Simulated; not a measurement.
The reference is HgS in the zinc blende structure (space group F-43m, No. 216; a = 5.992 Å). Axes: x, y, z lie along the cube axes.

The values are results of PBE, no spin-orbit coupling, not measurements.

Before the change:

The shortest interatomic distance is 2.594 Å.

The change: tensile biaxial strain of 0.83 % in the plane normal to [111], as in epitaxy on a mismatched substrate; the out-of-plane cell vector and the atoms relax.

Question: Predict the new valley order and shortest interatomic distance.

Answer: The valley order (the lowest conduction-band minima on the path, energy above the VBM, named in the base's zone) amounts to Γ 0.01 eV; L along [111] 1.46 eV; the shortest interatomic distance increases by 0.0071 Å to 2.602 Å.

Spin-orbit coupling, missing from the scalar runs, can matter with Hg. No phonon test of stability was made. All final runs are without spin polarisation.
